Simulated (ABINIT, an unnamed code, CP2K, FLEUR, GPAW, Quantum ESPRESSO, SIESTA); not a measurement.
Ti (P1, 3 atoms in the cell) computed with different codes at matched settings

Self-consistent single point.

```
Ti
1.0
    4.56737     0.00000     0.00000
   -2.28369     3.95546     0.00000
    0.00000     0.00000     2.82624
Ti
3
Cartesian
 -0.01107   0.03333   0.07531
 -0.02793   2.57765   1.39700
  2.32268   1.34448   1.35393
```

All programs got the same cell, k-point mesh and kind of occupations (in the unnamed code's words: kpoints.mp_grid.grid = 5 5 7; scf.occupations.method = fermi_dirac; scf.occupations.width = 0.01 Ry); potentials, basis and cutoffs are each program's usual ones.

```
code                                                                                                                                      model  pressure (GPa)  largest force (eV/Å)           cutoff
----------------  -----------------------------------------------------------------------------------------------------------------------------  --------------  --------------------  ---------------
ABINIT                                                           PBEsol, norm-conserving pseudopotentials (PseudoDojo nc-sr-04 PBEsol standard)           -2.91                 0.624          1143 eV
FLEUR                                                                           PBEsol, all-electron FLAPW (FLEUR), scalar-relativistic valence               –                 0.616  Kmax 3.5 1/bohr
CP2K                                                                 PBEsol, GPW, DZVP-MOLOPT-SR-GTH basis, GTH-PBE potentials (GTH_POTENTIALS)           -1.98                 0.611      grid 600 Ry
SIESTA            GGA PBEsol, numerical atomic orbitals TZP, PseudoDojo PBEsol standard norm-conserving potentials (rewritten from UPF to PSML)           -4.31                 0.628      grid 350 Ry
GPAW                                                                                      PBEsol, GPAW PAW datasets PBEsol (made by gpaw-setup)           -2.68                 0.625           850 eV
Quantum ESPRESSO                                                                           PBEsol, GBRV 1.5 ultrasoft (PBESOL) pseudopotentials           -2.97                 0.623            50 Ry
unnamed                                                                                                 PBEsol, default PAW files made with PBE           -2.96                 0.622          default
```

Size of the force on each atom (eV/Å): Sizes of forces hide their directions.

| code | Ti1 | Ti2 | Ti3 |
|---|---|---|---|
| ABINIT | 0.624 | 0.462 | 0.474 |
| FLEUR | 0.616 | 0.477 | 0.484 |
| CP2K | 0.611 | 0.473 | 0.475 |
| SIESTA | 0.628 | 0.501 | 0.503 |
| GPAW | 0.625 | 0.473 | 0.481 |
| Quantum ESPRESSO | 0.623 | 0.461 | 0.472 |
| unnamed code | 0.622 | 0.460 | 0.472 |

A dash marks a value that a program does not give, or that is left out as unsure.

The spread over the programs that give each value: pressure within 2.33 GPa; largest force within 0.017 eV/Å.

The starting cell comes from a database of computed structures (which also holds hypothetical and non-ambient phases and stackings), without a prior relaxation at this level. Its atoms were displaced at random from the sites of space group no. 191. On the unnamed code's run: Spin polarisation is off.

Question: Why do the programs differ, and what cannot be compared?

Answer: Differences of this kind can come from the potentials, where these differ, and from what each basis and cutoff leave unconverged. The zero of total energies and Fermi levels follows the potentials and each program's conventions, so they are not compared here. CP2K and SIESTA use small atom-centred bases, whose incompleteness enters pressures, forces and empty levels differently from a plane-wave cutoff. FLEUR treats all electrons, but the usual bases taken here (sphere radii, linearisation, local orbitals, empty states) were not tested for convergence, so the values are no reference for the others. The unnamed code's pressure is given at a fixed set of plane waves, as the other plane-wave codes print theirs. The unnamed code's smearing width was typed in Ry to four decimals, and it matches the others to well under one per cent. In the pressure, SIESTA (by 1.38) lies more than 1 GPa from the median of the plane-wave programs.

Left out of this page: Elk (not drawn, or without a comparable value).

The unnamed code is a first-principles code.

Keys are those of the unnamed code.
